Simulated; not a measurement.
**BaTiO3, response to strain**

The reference is BaTiO$_{3}$ (space group P4mm, No. 99; a = 3.985 Å, c = 4.204 Å). Axes: x, y, z lie along a, b, c of the conventional cell.

Strains are applied to the cell and any free atomic positions relax; under biaxial strain the out-of-plane vector relaxes too; under stress the whole cell relaxes.

The values are results of PBE (plane waves to 420 eV, PAW, no SOC), earlier PAW set, not measurements.

Candidates:
(a) biaxial strain −0.74 %, plane normal [001], relaxed out of plane
(b) uniaxial stress, 3 GPa compression along x
(c) biaxial strain −4.36 %, plane normal [001], relaxed out of plane
(d) isotropic strain +3.88 %
(e) biaxial strain +4.12 %, plane normal [001], relaxed out of plane

Notes on the quantities. energy relative to the base: free energy F.

Question: Order them by energy relative to the base, highest first.

Answer: (d) isotropic strain +3.88 % (+60 meV/atom), (e) biaxial strain +4.12 %, plane normal [001], relaxed out of plane (+32 meV/atom), (c) biaxial strain −4.36 %, plane normal [001], relaxed out of plane (+27 meV/atom), (b) uniaxial stress, 3 GPa compression along x (+2.1 meV/atom), (a) biaxial strain −0.74 %, plane normal [001], relaxed out of plane (+1.0 meV/atom)

Beyond what the load breaks, stability against distortions was not tested. All final runs are without spin polarisation.

The program is a first-principles code.
